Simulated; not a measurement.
Base system: MgO in the rock salt structure (space group Fm-3m, No. 225; a = 4.208 Å). Axes: x, y, z lie along the cube axes.

All numbers come from an electronic-structure code, r2SCAN, PAW, cutoff 500 eV, scalar-relativistic without spin-orbit coupling, earlier PAW set.

Strains are applied to the cell and any free atomic positions relax; under biaxial strain the out-of-plane vector relaxes too.

One change was made to it. Results:

| quantity | base | after |
|---|---|---|
| hole mass (principal values) | – | 0.40, 2.2, 2.2 mₑ (at Γ) |
| band gap | 5.68 eV | 5.41 eV |
| energy relative to the base (free energy F) | 0 meV/atom | +4.6 meV/atom |
| valence-band top at Γ (three highest levels, from the VBM) | 0.00, 0.00, 0.00 eV | 0.00, -0.05, -0.05 eV |
| pressure (mean of the normal stresses, compression positive) | 0.00 GPa | -3.54 GPa |

Q: Which change produced these results?
A) uniaxial strain ε_zz = +2.37 %
B) uniaxial strain ε_xx = +4.97 %
C) biaxial strain −1.89 %, plane normal [001], relaxed out of plane
D) uniaxial strain ε_zz = +2.59 %

A: A, uniaxial strain ε_zz = +2.37 %. For comparison, the pressure in the other runs: uniaxial strain ε_xx = +4.97 % gives -6.64 GPa; uniaxial strain ε_zz = +2.59 % gives -3.83 GPa; biaxial strain −1.89 %, plane normal [001], relaxed out of plane gives 4.93 GPa.

Effective masses come from finite differences of ±0.01 Å⁻¹. Stability against distortions was not tested.
